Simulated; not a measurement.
Start of a relaxation of Ir-slab on MoS2 (a run towards one local minimum of the spacing) (MoS2 trigonal-prismatic (1H); layers strained to one cell):

```yaml
crystal:
  lattice:
    - [5.46286, 0.00000, 0.00000]
    - [-2.73143, 4.73097, 0.00000]
    - [0.00000, 0.00000, 30.67100]
  atoms:
    - { symbol: S, position: [0.33333, 0.00000, 0.29344] }
    - { symbol: S, position: [0.66667, 0.66667, 0.29344] }
    - { symbol: S, position: [0.00000, 0.33333, 0.29344] }
    - { symbol: Mo, position: [0.33333, 0.33333, 0.34430] }
    - { symbol: Mo, position: [0.66667, 0.00000, 0.34430] }
    - { symbol: Mo, position: [0.00000, 0.66667, 0.34430] }
    - { symbol: S, position: [0.33333, 0.00000, 0.39516] }
    - { symbol: S, position: [0.66667, 0.66667, 0.39516] }
    - { symbol: S, position: [0.00000, 0.33333, 0.39516] }
    - { symbol: Ir, position: [0.16667, 0.33333, 0.48971] }
    - { symbol: Ir, position: [0.16667, 0.83333, 0.48971] }
    - { symbol: Ir, position: [0.66667, 0.33333, 0.48971] }
    - { symbol: Ir, position: [0.66667, 0.83333, 0.48971] }
    - { symbol: Ir, position: [0.33333, 0.66667, 0.56200] }
    - { symbol: Ir, position: [0.33333, 0.16667, 0.56200] }
    - { symbol: Ir, position: [0.83333, 0.66667, 0.56200] }
    - { symbol: Ir, position: [0.83333, 0.16667, 0.56200] }
    - { symbol: Ir, position: [0.50000, 0.50000, 0.63428] }
    - { symbol: Ir, position: [0.50000, 0.00000, 0.63428] }
    - { symbol: Ir, position: [0.00000, 0.50000, 0.63428] }
    - { symbol: Ir, position: [0.00000, 0.00000, 0.63428] }
    - { symbol: Ir, position: [0.16667, 0.33333, 0.70657] }
    - { symbol: Ir, position: [0.16667, 0.83333, 0.70657] }
    - { symbol: Ir, position: [0.66667, 0.33333, 0.70657] }
    - { symbol: Ir, position: [0.66667, 0.83333, 0.70657] }
```

Calculation: PBE+D3(BJ) (plane waves to 420 eV, PAW). No spin–orbit coupling; the runs are not spin-polarised. Its k-point mesh 9×9×1, Fermi–Dirac width 0.05 eV. A dipole correction is on.

Held fixed: the whole cell; x and y of atoms 18, 19, 20, 21, 22, 23, 24, 25 are held; free forces relaxed under 0.012 eV/Å.

What does it relax into, and how much energy is released?

The energy falls by 0.883 eV, and the end has space group P3, which the start had and the run cannot lower; the largest move of an atom within the cell is 0.428 Å (S9).

```yaml
crystal:
  lattice:
    - [5.46286, 0.00000, 0.00000]
    - [-2.73143, 4.73097, 0.00000]
    - [0.00000, 0.00000, 30.67100]
  atoms:
    - { symbol: S, position: [0.33189, 0.99837, 0.30620] }
    - { symbol: S, position: [0.66647, 0.66811, 0.30620] }
    - { symbol: S, position: [0.00163, 0.33353, 0.30620] }
    - { symbol: Mo, position: [0.33465, 0.33340, 0.35722] }
    - { symbol: Mo, position: [0.66660, 0.00125, 0.35722] }
    - { symbol: Mo, position: [0.99875, 0.66535, 0.35722] }
    - { symbol: S, position: [0.32556, 0.99242, 0.40906] }
    - { symbol: S, position: [0.66686, 0.67444, 0.40906] }
    - { symbol: S, position: [0.00758, 0.33314, 0.40906] }
    - { symbol: Ir, position: [0.15227, 0.33275, 0.48283] }
    - { symbol: Ir, position: [0.18048, 0.84773, 0.48283] }
    - { symbol: Ir, position: [0.66667, 0.33333, 0.48553] }
    - { symbol: Ir, position: [0.66725, 0.81952, 0.48283] }
    - { symbol: Ir, position: [0.33333, 0.66667, 0.55520] }
    - { symbol: Ir, position: [0.33222, 0.17210, 0.55526] }
    - { symbol: Ir, position: [0.83988, 0.66778, 0.55526] }
    - { symbol: Ir, position: [0.82790, 0.16012, 0.55526] }
    - { symbol: Ir, position: [0.50000, 0.50000, 0.62646] }
    - { symbol: Ir, position: [0.50000, 0.00000, 0.62646] }
    - { symbol: Ir, position: [0.00000, 0.50000, 0.62646] }
    - { symbol: Ir, position: [0.00000, 0.00000, 0.62652] }
    - { symbol: Ir, position: [0.16667, 0.33333, 0.69765] }
    - { symbol: Ir, position: [0.16667, 0.83333, 0.69765] }
    - { symbol: Ir, position: [0.66667, 0.33333, 0.69765] }
    - { symbol: Ir, position: [0.66667, 0.83333, 0.69765] }
```
